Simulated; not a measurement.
MoS2 (2H layers), cell Mo32S64, with the crystal as the starting point [in the run: it stayed crystalline; mean temperature 498 K (target 520 K)]; MD at a mean temperature of 498 K and a mean pressure of 0.0 GPa, 1.9 ps sampled (in preparation the cell's angles were held), k-points: Γ only, no spin polarisation or spin-orbit coupling.

Prepared at the same level. On the run's last frame a denser k-mesh moved the forces by 0.021 eV/Å rms, the static pressure by -0.40 GPa and the free energy by -16 meV/atom, which is about how far such values are converged. Warnings of the run: stress scf threshold loose, symmetry auto disabled.

Q: Estimate the first peak of g(S-S); coordination of S (bonds up to Mo-S 3.18 Å); S-Mo-S angle; Mo-S-Mo angle; first peak of g(Mo-Mo) that PBE + D3(BJ) returns for this input.

A: 
| Property | Value |
|---|---|
| first peak of g(S-S) | 3.16 Å, height 5.7 |
| coordination of S (bonds up to Mo-S 3.18 Å) | 3.00 (3-fold 100 %) |
| S-Mo-S angle | mean 103°, spread 26°, most frequent near 82° |
| Mo-S-Mo angle | mean 82°, spread 3°, most frequent near 82° |
| first peak of g(Mo-Mo) | 3.16 Å, height 13.7 |
